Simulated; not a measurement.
## Sensitivity of a calculation on FeBiO3 (R3c, 10 atoms in the cell) to its settings

```
CELL_PARAMETERS angstrom
      2.83597     1.63735     4.70528
     -2.83597     1.63735     4.70528
      0.00000    -3.27470     4.70528
ATOMIC_POSITIONS crystal
  Fe 0.22334 0.22334 0.22334
  Fe 0.72334 0.72334 0.72334
  Bi 0.49893 0.49893 0.49893
  Bi 0.99893 0.99893 0.99893
  O  0.03615 0.88483 0.43368
  O  0.43368 0.03615 0.88483
  O  0.88483 0.43368 0.03615
  O  0.93368 0.38483 0.53615
  O  0.38483 0.53615 0.93368
  O  0.53615 0.93368 0.38483
```
Moments meant for the start (each program seeds them in its own way; μB, in the order of the atoms Fe Fe Bi Bi O O O O O O): 4.0 4.0 0.0 0.0 0.0 0.0 0.0 0.0 0.0 0.0.

Base run A: the program with PBE+U, harder PAW files (source: dft), self-consistent single point.

Its settings: basis.ecutwfc = 68.4 Ry; kpoints.mp_grid.grid = 3 3 3; hamiltonian.xc = pbe; hamiltonian.pseudopotentials = {kind: paw, source: dft}; hamiltonian.hubbard.sites = [{species: Fe, l: d, u_eff: 5.3}] eV; hamiltonian.hubbard.projectors = ortho-atomic; magnetization.spin_polarized = true; scf.occupations.method = gaussian; scf.occupations.width = 0.0037 Ry.

The starting cell comes from a database of computed structures (which also holds hypothetical and non-ambient phases and stackings), without a prior relaxation at this level. Its lattice was rescaled by a random factor within 2.5 % of one. Spin-orbit coupling is off. All runs are ferromagnetic, with the two Fe moments parallel, whereas real BiFeO3 is an antiferromagnet (G-type, neighbouring Fe moments opposed). The gaps, forces and pressures therefore belong to the ferromagnetic state and not to the ground state; other orders were not searched systematically. With U or open f shells several self-consistent states can exist. The program warned that, by what it read of turns of the moments, another magnetic order lies lower. The program's pressure includes its estimate of the finite-basis (Pulay) stress.

ΔF is the free energy per atom less that of run A. A dash stands where there is no value to compare (another energy zero or no entropy term, no result, no spin, no clean gap, or a mesh too coarse for one). 

These are the values that this program gave, and no reference: magnets with a U can end in a higher state.

```json
[
 {"run": "A", "change": "base", "ΔF (meV/atom)": "0.00", "pressure (GPa)": "-0.57", "largest force (eV/Å)": "0.216", "gap on the mesh (eV)": "1.767", "size of the net moment (μB/atom)": "1.00", "Hubbard energy (eV/atom)": "0.338", "k-points": "6", "valence electrons": "114"},
 {"run": "B", "change": "scf.convergence.dr2_threshold: default (1e-07 eV) → 0.1 eV", "ΔF (meV/atom)": "0.56", "pressure (GPa)": "-0.49", "largest force (eV/Å)": "0.220", "gap on the mesh (eV)": "1.664", "size of the net moment (μB/atom)": "1.00", "Hubbard energy (eV/atom)": "0.344", "k-points": "6", "valence electrons": "114"},
 {"run": "C", "change": "1 x 1 x 2 supercell, mesh divided and rounded up; kpoints.mp_grid.grid: 3 3 3 → 3 3 2", "ΔF (meV/atom)": "0.22", "pressure (GPa)": "-0.56", "largest force (eV/Å)": "0.218", "gap on the mesh (eV)": "1.746", "size of the net moment (μB/atom)": "1.00", "Hubbard energy (eV/atom)": "0.338", "k-points": "8", "valence electrons": "228"},
 {"run": "D", "change": "hamiltonian.hubbard.sites: [{species: Fe, l: d, u_eff: 5.3}] eV → [{species: Fe, l: d, u_eff: 2.0}] eV", "ΔF (meV/atom)": "–", "pressure (GPa)": "-1.17", "largest force (eV/Å)": "0.247", "gap on the mesh (eV)": "0.691", "size of the net moment (μB/atom)": "1.00", "Hubbard energy (eV/atom)": "0.147", "k-points": "6", "valence electrons": "114"},
 {"run": "E", "change": "kpoints.mp_grid.grid: 3 3 3 → 5 5 5", "ΔF (meV/atom)": "0.39", "pressure (GPa)": "-0.55", "largest force (eV/Å)": "0.221", "gap on the mesh (eV)": "1.733", "size of the net moment (μB/atom)": "1.00", "Hubbard energy (eV/atom)": "0.338", "k-points": "19", "valence electrons": "114"},
 {"run": "F", "change": "kpoints.mp_grid.grid: 3 3 3 → 2 2 2", "ΔF (meV/atom)": "11.2", "pressure (GPa)": "-0.23", "largest force (eV/Å)": "0.300", "gap on the mesh (eV)": "1.855", "size of the net moment (μB/atom)": "1.00", "Hubbard energy (eV/atom)": "0.338", "k-points": "4", "valence electrons": "114"},
 {"run": "G", "change": "parallel starting moments (0.2 0.2 0 0 0 0 0 0 0 0 μB)", "ΔF (meV/atom)": "0.00", "pressure (GPa)": "-0.57", "largest force (eV/Å)": "0.216", "gap on the mesh (eV)": "1.767", "size of the net moment (μB/atom)": "1.00", "Hubbard energy (eV/atom)": "0.338", "k-points": "6", "valence electrons": "114"},
 {"run": "H", "change": "scf.mixing.algorithm: default (the program chose MSR1) → anderson; scf.mixing.ndim: default → 4", "ΔF (meV/atom)": "0.00", "pressure (GPa)": "-0.57", "largest force (eV/Å)": "0.216", "gap on the mesh (eV)": "1.767", "size of the net moment (μB/atom)": "1.00", "Hubbard energy (eV/atom)": "0.338", "k-points": "6", "valence electrons": "114"},
 {"run": "I", "change": "scf.mixing.algorithm: default (the program chose MSR1) → broyden; scf.mixing.beta: default → 0.05", "ΔF (meV/atom)": "0.00", "pressure (GPa)": "-0.57", "largest force (eV/Å)": "0.216", "gap on the mesh (eV)": "1.767", "size of the net moment (μB/atom)": "1.00", "Hubbard energy (eV/atom)": "0.338", "k-points": "6", "valence electrons": "114"},
 {"run": "J", "change": "scf.eigensolver.kind: default (the program chose band_cg) → davidson", "ΔF (meV/atom)": "0.00", "pressure (GPa)": "-0.57", "largest force (eV/Å)": "0.216", "gap on the mesh (eV)": "1.767", "size of the net moment (μB/atom)": "1.00", "Hubbard energy (eV/atom)": "0.338", "k-points": "6", "valence electrons": "114"}
]
```

Run D against A: The pressure goes from -0.57 to -1.17 GPa, the largest force goes from 0.216 to 0.247 eV/Å, the gap on the mesh goes from 1.767 to 0.691 eV and the size of the net moment stays at 1.00 μB/atom.

Run F against A: The free energy rises by 11.2 meV/atom, the pressure goes from -0.57 to -0.23 GPa, the largest force goes from 0.216 to 0.300 eV/Å, the gap on the mesh goes from 1.767 to 1.855 eV and the size of the net moment stays at 1.00 μB/atom.

Run C against A: The free energy stays essentially unchanged (within 1 meV/atom), the pressure hardly changes (-0.57 to -0.56 GPa), the largest force moves little (0.216 to 0.218 eV/Å), the gap on the mesh goes from 1.767 to 1.746 eV and the size of the net moment stays at 1.00 μB/atom.

Keys are those of the program.
